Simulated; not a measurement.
Consider a 32-atom cell of In(As,Sb) started in the zinc blende structure, site fractions As 0.500, Sb 0.500, short-range order -0.04 in the first shell of the mixed sites (0 is random, a negative value favours unlike neighbours), space group P1 at the end. Its start:

```xyz
32
Lattice="-6.4124 6.4127 6.4124 6.4125 -6.4131 6.4128 6.4124 6.4131 -6.4127" Properties=species:S:1:pos:R:3 pbc="T T T"
In     6.5109     3.1140    -3.0994
In     6.4028     0.2101     0.0038
In     6.5169    -3.0843     3.3241
In     2.9939     6.3969    -3.2032
In     0.1060     0.1002     0.1081
In     3.2160     3.2179     0.0001
In     3.1103     0.0981     3.3154
In     6.2990     3.1052     3.1010
In     2.9953    -3.1893     6.4109
In     0.0978     6.5080    -0.1044
In     0.1050     3.1087     3.0921
In     3.2128     6.4037     2.9813
In    -0.0087    -0.2361     6.4078
In     3.3342     3.1030     6.2979
In    -3.0833     6.5158     3.3225
In    -3.3121     3.1076     6.5281
As     1.5997    -1.6119     4.7598
As     7.9794     1.6354     1.6276
As     1.6588     4.8230    -1.4937
Sb    -1.6102     1.5365     4.8083
As     1.7484     1.6276     1.5833
As     4.7800     4.7218     1.5731
As     4.8628     1.5431     4.7451
Sb    -4.8709     4.7505     4.7516
Sb    -1.5740     4.8417     1.5090
As     1.5154     7.9821     1.6267
Sb     1.6064     4.8714     4.8021
Sb     4.7471    -4.8084     4.8095
Sb     1.5770     1.5703     7.9884
Sb     4.8389     4.7788    -4.7163
As     4.8188     1.7196    -1.5475
Sb     4.7761    -1.5077     1.6371
```

The mixing enthalpy is taken against the end members in the zinc blende type, relaxed in the same cell and mesh.

Method: PBE (plane waves to 420 eV, PAW). Spin–orbit coupling is left out; with elements this heavy it can move edges by tenths of an eV. Its k-point mesh 3×3×3, Fermi–Dirac width 0.01 eV.

| end member | weight | volume per atom (Å³) | PBE gap (eV) |
|---|---|---|---|
| InAs | 0.500 | 29.65 | 0.00 |
| InSb | 0.500 | 36.43 | 0.00 |

**Question.** Predict the alloy's volume, bond lengths, mixing enthalpy and gap.

**Answer.** 
* **volume per atom**: 32.91 Å³
* **As–In bonds**: 2.704 Å on average, from 2.680 to 2.738 (32)
* **In–Sb bonds**: 2.851 Å on average, from 2.835 to 2.885 (32)
* **mixing enthalpy per site of the mixed sublattice**: 28 meV
* **departure of the mean lattice parameter from Vegard's line**: under 0.15 %, inside the noise of the relaxations
* **PBE gap over the mesh and listed points off it**: closed or nearly so
